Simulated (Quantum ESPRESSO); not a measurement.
A user runs Quantum ESPRESSO on CoSb₃ (Im-3, 16 atoms in the cell) and asks whether the run is sound. The aim is a self-consistent single point with DFT, PBE, plane waves, PSlibrary PAW (PBE) pseudopotentials.

Cell that was meant: a = 7.7619 Å, b = 7.7619 Å, c = 7.7619 Å, α = 70.53°, β = 109.47°, γ = 70.53°.

Part of the input:

```fortran
   ecutrho = 300
   occupations = 'smearing'
   smearing = 'gaussian'
   degauss = 0.3
/
&ELECTRONS
   conv_thr = 1.0d-10
```

The program printed (abridged):

```
     file Co.pbe-n-kjpaw_psl.1.0.0.UPF: wavefunction(s)  4S 3D renormalized
   [... lines left out ...]
        k(    9) = (   0.6000000  -0.6000000   0.4000000), wk =   0.1280000
        k(   10) = (   0.0000000   0.0000000   0.8000000), wk =   0.0960000
        k(   11) = (   0.0000000   0.6000000  -0.2000000), wk =   0.1920000

     Dense  grid:   213111 G-vectors     FFT dimensions: (  81,  81,  81)

     Smooth grid:   115619 G-vectors     FFT dimensions: (  72,  72,  72)

     Initial potential from superposition of free atoms

     starting charge      95.9915, renormalised to      96.0000
     Self-consistent Calculation

     iteration #  1     ecut=    50.00 Ry     beta= 0.50

     total energy              =   -4818.47018714 Ry
     estimated scf accuracy    <       6.84066528 Ry

     iteration #  2     ecut=    50.00 Ry     beta= 0.50

     total energy              =   -4814.32952389 Ry
     estimated scf accuracy    <     121.49839859 Ry

     iteration #  3     ecut=    50.00 Ry     beta= 0.50

     total energy              =   -4822.65000415 Ry
     estimated scf accuracy    <       0.69411267 Ry

   [... 22 blocks of this kind left out ...]

     iteration # 26     ecut=    50.00 Ry     beta= 0.50
     c_bands:  1 eigenvalues not converged
     c_bands:  1 eigenvalues not converged
     c_bands:  1 eigenvalues not converged
     c_bands:  1 eigenvalues not converged
     c_bands:  1 eigenvalues not converged

     total energy              =   -4822.88651407 Ry
     estimated scf accuracy    <          4.5E-10 Ry

     iteration # 27     ecut=    50.00 Ry     beta= 0.50
     c_bands:  1 eigenvalues not converged
     c_bands:  1 eigenvalues not converged
     c_bands:  1 eigenvalues not converged
     End of self-consistent calculation

     the Fermi energy is     9.5292 ev

!    total energy              =   -4822.88651408 Ry
     estimated scf accuracy    <          3.6E-11 Ry
     smearing contrib. (-TS)   =      -4.49948534 Ry
     internal energy E=F+TS    =   -4818.38702874 Ry

     convergence has been achieved in  27 iterations

     Forces acting on atoms (cartesian axes, Ry/au):

     atom    1 type  1   force =    -0.00000000   -0.00000000    0.00000000
     atom    2 type  1   force =     0.00000000   -0.00000000    0.00000000
     atom    3 type  1   force =    -0.00000000   -0.00000000    0.00000000
     atom    4 type  1   force =    -0.00000000    0.00000000   -0.00000000
   [... lines left out ...]

     Total force =     0.039037     Total SCF correction =     0.000004

          total   stress  (Ry/bohr**3)                   (kbar)     P=      201.24
   0.00136797   0.00000000   0.00000000          201.24        0.00        0.00
   0.00000000   0.00136797  -0.00000000            0.00      201.24       -0.00
   0.00000000   0.00000000   0.00136797            0.00        0.00      201.24

   JOB DONE.
```

Task: Is anything amiss in this input, and did it matter?

Result: The run is not sound. The fault is a smearing width that is far too large. A width of 0.3 Ry, which is several electronvolts, moves electrons far across the Fermi level or the gap, and the free energy and its derivatives carry a large smearing term. To fix it, use a width small against the gap or band features. The run converged in 27 iterations without an error; against the sound input the free energy falls by 2.11 eV/atom, the pressure goes from 4.64 to 20.12 GPa, the largest force goes from 0.075 to 0.290 eV/Å and no clean gap remains on the mesh (levels overlap or are partly filled), against 0.31 eV before. The run holds only 58 bands for 96 electrons, too few for so wide a smearing: states above the highest band would be partly filled too, so the sizes of these shifts also depend on the number of bands. The full log also holds: “c_bands:  5 eigenvalues not converged” and “c_bands:  2 eigenvalues not converged”.

An input that runs soundly differs in these lines (not the only fix; some lines may just follow from the change or write a value another way):
```diff
-   degauss = 0.3
+   degauss = 0.0036749
```

With that input, the run converged in 28 iterations: free energy E − TS -65584.9125 eV; top of the valence band (on the code's own zero) 8.62 eV; gap on the k-point mesh 0.31 eV; pressure 4.64 GPa; largest force (vector length) 0.075 eV/Å (DFT, PBE, plane waves, PSlibrary PAW (PBE) pseudopotentials).

On the sound input: the starting cell comes from a database of computed structures (which also holds hypothetical and non-ambient phases and stackings), without a prior relaxation at this level. Its lattice was rescaled by a random factor within 2.5 % of one. Spin-orbit coupling is off. With a pressure of about 5 GPa the cell is away from its equilibrium volume at this level.
